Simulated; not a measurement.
```yaml
crystal:
  lattice:
    - [3.61773, 0.00000, 0.00000]
    - [-1.80887, 3.13305, 0.00000]
    - [0.00000, 0.00000, 26.90000]
  atoms:
    - { symbol: S, position: [0.66667, 0.33333, 0.33702] }
    - { symbol: Hf, position: [0.00000, 0.00000, 0.39113] }
    - { symbol: S, position: [0.33333, 0.66667, 0.44509] }
    - { symbol: S, position: [0.66667, 0.33333, 0.55492] }
    - { symbol: Hf, position: [0.33333, 0.66667, 0.60888] }
    - { symbol: S, position: [0.00000, 0.00000, 0.66297] }
```

Values marked by level come from PBE+D3(BJ) (plane waves to 420 eV, PAW); PBE (plane waves to 420 eV, PAW); r2SCAN (plane waves to 500 eV, PAW); PBE+D3(BJ) with spin-orbit coupling (plane waves to 420 eV, PAW); HSE06 (plane waves to 420 eV, PAW). Geometries and values that name no level are of the first. Values not marked SOC have no spin–orbit coupling; PBE gaps are too small against experiment. Its k-point mesh 9×9×1, Fermi–Dirac width 0.01 eV. HSE06 ran on meshes of its own (9×9×1); its edges and gaps are taken over the mesh and over extra points off it, mostly where PBE has its edges. A dipole correction is on.

### Question
Name the layers and their stacking, and give its binding and gap.

### Answer
2 layers of HfS2, started at antiparallel, shifted by (1/3,2/3) (HfS2 octahedral (1T); facing atoms over hollows or bridges).
```
Quantity                                                                                                                                   Result
--------------------------------------------------------------------------------------------------  ---------------------------------------------
step of the vacuum level across the stack (top less bottom)                                                                              -0.04 eV
interaction energy of the frozen layers                                                                                              -22.1 meV/Å²
interaction energy without the D3 term at this geometry                                                                               +4.2 meV/Å²
interaction energy at r2SCAN, without a dispersion term, at this geometry                                                             -1.9 meV/Å²
r2SCAN gap over the mesh and listed points off it                                                                                         1.49 eV
spacing and interaction energy when relaxed at plain PBE (a flat surface, so the spacing is loose)                          4.0 Å and -0.6 meV/Å²
PBE gap over the mesh and listed points off it                                                      1.15 eV, indirect (lowest direct gap 2.01 eV)
valence and conduction edges under the vacuum level of the lower face                                                            6.34 and 5.20 eV
HSE06 gap at the same geometry                                                                                                            1.98 eV
PBE+SOC gap at the same geometry                                                                                                          1.08 eV
```
